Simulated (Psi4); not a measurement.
Psi4 1.11, HF/def2-svp: Cr(NH)2(Cl)(NMe2) (C[N](C)[Cr](=[NH])(=[NH])[Cl]), 15 atoms. The geometry is a generated start, not checked to be a minimum at this level.

- task = energy
- method = scf
- basis = def2-svp
- memory = 64 GB
- guess = auto, which took SAD (default)
- diis_max_vecs = 10 (default)
- scf_initial_accelerator = adiis (default)
- e_convergence = 1e-06 (default)
- d_convergence = 1e-06 (default)
- basis functions = 159

Hardware: AMD EPYC (Zen 5), 96 cores on 1 socket, no SMT, 12 L3 cache groups; 94 cores' worth of CPU time may be used.

Times are wall-clock medians of two to five runs, from launch to exit, with nothing else on the machine. Processes are pinned to neighbouring cores unless said otherwise. The build: conda-forge: OpenMP (LLVM), MKL, Libint2; another build can shift the numbers. Scratch files lie in a memory file system.

All on 32 threads. Base settings, kept where nothing else is said: scf_type = df (default) (screening, ints_tolerance, incfock not set). The candidates, on 32 cores each, agree with A within 1.0 meV/atom in energy:
A. the base settings
B. scf_type = direct, screening = density, ints_tolerance = 1e-12, incfock = false (default)
C. scf_type = direct, screening = csam (default), ints_tolerance = 1e-12 (default), incfock = true
D. scf_type = dfdirj+snlink, screening = csam (default), ints_tolerance = 1e-12 (default), incfock = false (default)
E. scf_type = direct, screening = none, ints_tolerance = 1e-12, incfock = false (default)
F. scf_type = cd
G. scf_type = direct, screening = csam (default), ints_tolerance = 1e-12 (default), incfock = false (default)

**Question.** Which would you take for the shortest time to solution?

**Answer.** A (the base settings), 3.1 s. At the other end D takes 5.7× as long.

| candidate | wall time | repeats | SCF iterations |
|---|---|---|---|
| A | 3.1 s | 2 runs within 3 % | 30 |
| B | 3.6 s | 2 runs within 2 % | — |
| C | 3.7 s | 2 runs within 2 % | — |
| G | 3.7 s | 2 runs within 1 % | — |
| E | 3.9 s | 2 runs within 3 % | — |
| F | 8.0 s | 2 runs within 1 % | 30 |
| D | 18 s | 2 runs within 1 % | 30 |

From the slowest to the fastest: The largest move is in J and K builds (JK): 15 s to 0.74 s. What the program resolved moves too: JK builder from CompositeJK and snLinK to MemDFJK. Launch, exit and the like take 0.87 s of the 3.1 s.
